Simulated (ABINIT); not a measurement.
Input and output of a self-consistent single point for Li₂S (Fm-3m, 3 atoms in the cell) (ABINIT).

Computed with PBEsol, PAW (JTH v2.0 PBE PAW, files made for PBE) (plane waves; ABINIT).

```xyz
3
Lattice="0.0000 2.8352 2.8352 2.8352 0.0000 2.8352 2.8352 2.8352 0.0000" Properties=species:S:1:pos:R:3 pbc="T T T"
Li     4.2528     4.2528     4.2528
Li     1.4176     1.4176     1.4176
S      0.0000     0.0000     0.0000
```

Reference input (self-consistent single point, DFT, PBE, plane waves, PAW (JTH v2.0 PBE PAW)): pseudos = [Li.GGA_PBE-JTH.xml, S.GGA_PBE-JTH.xml]; ecut = 571 eV; pawecutdg = 1143 eV; pawxcdev = 0; ixc = 11; occopt = 3; tsmear = 0.00073499 Ha; ngkpt = 7 7 7; nshiftk = 1; shiftk = 0 0 0; potentials = JTH v2.0 PBE PAW; nband = 11. This run's input differs from it in these lines:

```diff
@@ -19,3 +19,3 @@
 pawxcdev 0
-ixc 11
+ixc -116133
 occopt 3
```

Output (repeated stretches shortened):

```
--- !BeginCycle
solver: {iscf: 17, nstep: 60, nline: 4, wfoptalg: 10, }
tolerances: {tolvrs: 1.00E-12, }
...

     iter   Etot(hartree)      deltaE(h)  residm     nres2
 ETOT  1  -25.346862545051    -2.535E+01 1.000E+00 3.318E+00
 ETOT  2  -25.372210790861    -2.535E-02 2.347E-02 4.663E-01
 ETOT  3  -25.371567835159     6.430E-04 5.287E-03 1.593E-01
 ETOT  4  -25.371638446620    -7.061E-05 3.387E-04 3.661E-03
 ETOT  5  -25.371667482630    -2.904E-05 1.614E-04 2.671E-04
   [... 3 lines left out ...]
 ETOT  9  -25.371669055846    -1.368E-10 8.314E-05 7.094E-09
 ETOT 10  -25.371669055842     3.510E-12 5.348E-05 6.526E-10
 ETOT 11  -25.371669055840     2.398E-12 3.208E-05 6.735E-11
 ETOT 12  -25.371669055839     4.654E-13 2.079E-05 8.351E-13
 At SCF step   12       nres2   =  8.35E-13 < tolvrs=  1.00E-12 =>converged.

 Cartesian components of stress tensor (hartree/bohr^3)
  sigma(1 1)=  2.29446836E-05  sigma(3 2)=  0.00000000E+00
  sigma(2 2)=  2.29446836E-05  sigma(3 1)=  0.00000000E+00
  sigma(3 3)=  2.29446836E-05  sigma(2 1)=  0.00000000E+00

 ----iterations are completed or convergence reached----

 reduced coordinates (array xred) for    3 atoms
       0.750000000000      0.750000000000      0.750000000000
       0.250000000000      0.250000000000      0.250000000000
       0.000000000000      0.000000000000      0.000000000000
 cartesian forces (eV/Angstrom) at end:
    1     -0.00000000000000     0.00000000000000     0.00000000000000
    2      0.00000000000000    -0.00000000000000    -0.00000000000000
   [... lines left out ...]
 Fermi (or HOMO) energy (hartree) =   0.10341   Average Vxc (hartree)=  -0.31784
 Fermi (or HOMO) energy (eV) =   2.81398   Average Vxc (eV)=  -8.64892
   [... lines left out ...]
'-kT*entropy'       :  3.76319665007429E-16
total_energy        : -2.53716692786428E+01
total_energy_eV     : -6.90398231910120E+02
...

-Cartesian components of stress tensor (GPa)         [Pressure= -6.7506E-01 GPa]
- sigma(1 1)=  6.75055783E-01  sigma(3 2)=  0.00000000E+00
- sigma(2 2)=  6.75055783E-01  sigma(3 1)=  0.00000000E+00
- sigma(3 3)=  6.75055783E-01  sigma(2 1)=  0.00000000E+00

 Calculation completed.
```

The run converged in 12 iterations. Against the reference run the pressure goes from 0.49 to -0.68 GPa and the gap on the mesh goes from 3.526 to 3.357 eV.

The starting cell comes from a database of computed structures (which also holds hypothetical and non-ambient phases and stackings), without a prior relaxation at this level. The potentials were made for another functional than the one used.
